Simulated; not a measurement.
# La2O3: point defects

The reference is a 10-atom supercell of La$_{2}$O$_{3}$ (space group P-3m1, No. 164; a = 3.906 Å, c = 6.039 Å) at its relaxed geometry.

One neutral defect a cell, atoms relaxed at fixed cell.

Method: PBEsol, PAW, cutoff 420 eV, no spin-orbit coupling, earlier PAW set.

```csv
variant,pressure,largest displacement of a host atom from its site in the perfect cell
perfect supercell,0.0 GPa,–
O vacancy,4.5 GPa,0.06 Å
"O interstitial (started 2.17 Å from the nearest host atom), symmetric start",2.5 GPa,0.11 Å
La vacancy,-6.1 GPa,1.09 Å
```

Perfect La$_{2}$O$_{3}$ is non-magnetic. The cell with the O interstitial ended with a moment of 2 μB; a spin-paired state, as in a peroxide, was not ruled out and could relax differently. The cell is small, so the values are those of an ordered compound at a high defect concentration; dilute-limit values will differ. A case with no gap was solved on a k-mesh chosen for an insulator, which is coarse for it. Defects with a symmetric start kept the site's symmetry and may sit on a saddle; the others started slightly shaken. Starting moments died away, wholly or in part, for O vacancy and La vacancy; another magnetic solution may exist.
